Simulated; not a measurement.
Output of an unnamed-code run (abridged):

```
WARN dft: RAYON_NUM_THREADS=1 ignored (pool sized by the plan → 1); use --threads N
Pseudopotentials: kind: paw
Pseudopotential: Si, paw, valence charge 4
Crystal: 8 atoms, lattice volume = 146.289 Å³
Basis set: ecut = 420.4159175005146 eV, 2875 PW (Γ), exchange–correlation on 80×80×80 points (8 copies of the dense FFT grid, shifted against one another)
Bands: 24, of which v1, the nominal top of the filled ones, is band 16 counted from 1 (15 counted from 0)
Symmetry: 3 space group operations
Space group: R3 (ITA 146), of the structure as read, at distance tolerance 5.3e-5 Å
k-points: 60 of 343 (time reversal used)
PAW frozen core: Si, regenerated for the run's functional, and the local potential with it
Initial density: superposition of atomic densities (neutral atoms: chi_scale 0, normalization atom), corrected by the library's trained network
Initial wavefunctions: pseudopotential atomic-orbital guess
Eigensolver: davidson
Functional: x = pbesol(κ = 0.804, μ = 0.12345679012345678), c = pbesol(β = 0.046)
SCF iter   1: F=—  HF=-4970.975852 eV  |F-HF|=—  |Δ(HF+E_count)|=         —  Δρ=2.97e-3  dr2=1.43e-2  ethr=1.77e-3  ⟨swp⟩=7.0  Hψ=8433  notcnv=0
all-band conjugate gradients solve this SCF's bands
preconditioner: auto → Kerker (q_TF=auto, 2.118 Å⁻¹)
SCF iter   2: F=—  HF=-4970.974744 eV  |F-HF|=—  |Δ(HF+E_count)|=   1.11e-3  Δρ=1.83e-3  dr2=5.85e-3  ethr=4.46e-5  ⟨swp⟩=1.5  Hψ=2013  notcnv=0
SCF iter   3: F=—  HF=-4970.973461 eV  |F-HF|=—  |Δ(HF+E_count)|=   1.28e-3  Δρ=1.97e-4  dr2=5.49e-5  ethr=1.83e-5  ⟨swp⟩=2.8  Hψ=2318  notcnv=0
SCF iter   4: F=—  HF=-4970.973454 eV  |F-HF|=—  |Δ(HF+E_count)|=   6.25e-6  Δρ=6.34e-5  dr2=7.00e-6  ethr=1.72e-7  ⟨swp⟩=2.7  Hψ=2229  notcnv=0
SCF iter   5: F=—  HF=-4970.973455 eV  |F-HF|=—  |Δ(HF+E_count)|=   7.27e-7  Δρ=9.28e-6  dr2=1.60e-7  ethr=2.19e-8  ⟨swp⟩=2.0  Hψ=2253  notcnv=0
SCF iter   6: F=-4970.973455 eV  HF=-4970.973455 eV  |F-HF|=4.21e-9  |Δ(HF+E_count)|=   1.60e-8  Δρ=1.84e-6  dr2=9.22e-9  ethr=3.13e-10  ⟨swp⟩=9.0  Hψ=7021  notcnv=0
SCF 1 converged in 6 iterations: F = -4970.973455 eV  dr2 = 9.22e-9
SCF converged after 6 iterations
Free energy (F): -4970.973455 eV
Harris-Foulkes:  -4970.973455 eV  (|F-HF|=4.21e-9)
Internal energy: -4970.970975 eV  (E = F + TS)
E sigma→0 (E₀):  -4970.972215 eV
Entropy (-TS):   -0.002480 eV (-0.310 meV/atom)
Fermi energy:    7.446785 eV
--- Per-component energies (eV) ---
  E_band       = 67.244121
  E_kinetic    = 320.261406
  E_local      = -143.811779  (includes V_loc(G=0)·N_el)
  E_nonlocal   = 206.431243
  E_hartree    = 38.929566
  E_xc         = -437.539951
  E_vxc        = -374.795826  (∫ρ·V_xc dr)
  E_paw        = -3990.401639  (= ΣΔE_a)
  E_vpaw       = -18.700076  (= ΣTr[D̂ρ^β])
  E_aug_tail   = 0.000048  (compensation charges beyond the density's cutoff)
  E_ewald      = -965.092354
  E_core_change = 0.252485  (= ΣΔE_core)
  E_smearing   = -0.002480  (= −TS)
  E_closure    = 0.000000  (closes the sum)
  Σ components = -4970.973455   (vs F -4970.973455, Δ=0.00e0)
--- Forces (eV/Å), atoms counted from 1 ---
  atom   1  Si    -0.05124550     0.06016721     0.08624368
  atom   2  Si     0.07452295    -0.05658433    -0.05760039
  atom   3  Si    -0.02648358    -0.07446351     0.08624368
  atom   4  Si     0.01174199     0.09283093    -0.05760039
  atom   5  Si     0.07772908     0.01429630     0.08624368
  atom   6  Si    -0.08626494    -0.03624661    -0.05760039
  atom   7  Si     0.00000000     0.00000000    -0.24129337
  atom   8  Si    -0.00000000    -0.00000000     0.15536443
  max |Σ_I F_I| component: 9.25e-7 eV/Å
--- Stress (GPa, compression-positive) ---
       -2.094350      -0.000000      -0.000000
        0.000000      -2.094350      -0.000000
       -0.000000      -0.000000      -2.613122
  P = ⅓ Tr σ = -2.2673 GPa (-22.673 kbar)
  The stress holds the Pulay correction. Without it, at fixed plane waves, as pw.x and ABINIT print it: P = -2.2943 GPa
--- Band table (eV; the first three rows and the last of 60) ---
  k-point 0: bands = ["-5.2559", "-0.8511", "-0.4792", "-0.4792", "-0.1691", "0.9474", "0.9474", "1.0381", "2.5499", "2.5499", "3.0826", "3.4021", "3.4021", "6.0566", "6.0566", "6.6108", "9.1058", "9.3497", "9.3497", "11.3517", "11.3517", "11.9290", [...]
  k-point 1: bands = ["-5.1333", "-1.2025", "-0.9326", "-0.5750", "-0.2735", "0.8498", "1.0759", "1.5194", "2.3498", "2.8168", "3.5627", "3.8117", "4.1442", "5.5367", "5.7121", "6.3885", "9.3433", "9.8452", "9.9287", "10.4985", "10.7063", "11.0921", [...]
  k-point 2: bands = ["-4.7734", "-2.1945", "-1.2906", "-0.8388", "-0.4041", "0.5923", "1.4440", "2.3834", "2.4078", "3.5956", "4.1607", "4.6010", "4.8059", "5.1001", "5.5561", "6.4122", "8.7051", "9.0386", "9.7394", "9.9048", "10.5215", "10.7627", [...]
  k-point 59: bands = ["-3.2299", "-2.7942", "-2.3396", "-1.8991", "-1.2511", "-0.8908", "2.7396", "3.6150", "3.7394", "4.2338", "4.5592", "4.9700", "5.2343", "5.9580", "7.2294", "7.4394", "8.7493", "9.1663", "9.3221", "9.6914", "10.2191", [...]
```

The structure:

```xyz
8
Lattice="4.7274 2.7294 1.8897 -4.7274 2.7294 1.8897 0.0000 -5.4587 1.8897" Properties=species:S:1:pos:R:3 pbc="T T T"
Si    -3.2988    -0.8338     2.3635
Si     3.2988     0.8338     3.3054
Si     2.3715    -2.4399     2.3635
Si    -2.3715     2.4399     3.3054
Si     0.9273     3.2738     2.3635
Si    -0.9273    -3.2738     3.3054
Si     0.0000     0.0000     4.0911
Si     0.0000     0.0000     1.6278
```

Q: Write an input that gives this output.

A: Other spellings and defaults could give the same log, and not every line can be read from it. The input that was run (DFT, PBEsol, plane waves, default PAW files made with PBE):

Unnamed-code input:
```yaml
crystal:
  lattice:
    - [4.727375, 2.729351, 1.889652]
    - [-4.727375, 2.729351, 1.889652]
    - [0.000000, -5.458702, 1.889652]
  atoms:
    - { symbol: Si, position: [0.017100, 0.714910, 0.518760] }
    - { symbol: Si, position: [0.982900, 0.285090, 0.481240] }
    - { symbol: Si, position: [0.518760, 0.017100, 0.714910] }
    - { symbol: Si, position: [0.481240, 0.982900, 0.285090] }
    - { symbol: Si, position: [0.714910, 0.518760, 0.017100] }
    - { symbol: Si, position: [0.285090, 0.481240, 0.982900] }
    - { symbol: Si, position: [0.721670, 0.721670, 0.721670] }
    - { symbol: Si, position: [0.287150, 0.287150, 0.287150] }
basis:
  ecutwfc: 30.9 Ry
kpoints:
  mp_grid: { grid: [7, 7, 7] }
hamiltonian:
  xc: pbesol
  pseudopotentials: { kind: paw }
scf:
  occupations: { method: gaussian, width: 0.0073 Ry }
output:
  forces: true
  eigenvalues: true
  stress: true
```

The starting cell comes from a database of computed structures (which also holds hypothetical and non-ambient phases and stackings), without a prior relaxation at this level. Its lattice was rescaled by up to half a per cent. One atom was moved a little off its site on purpose. The unnamed code's pressure includes its estimate of the finite-basis (Pulay) stress.

The unnamed code is a quantum-chemistry and plane-wave program.
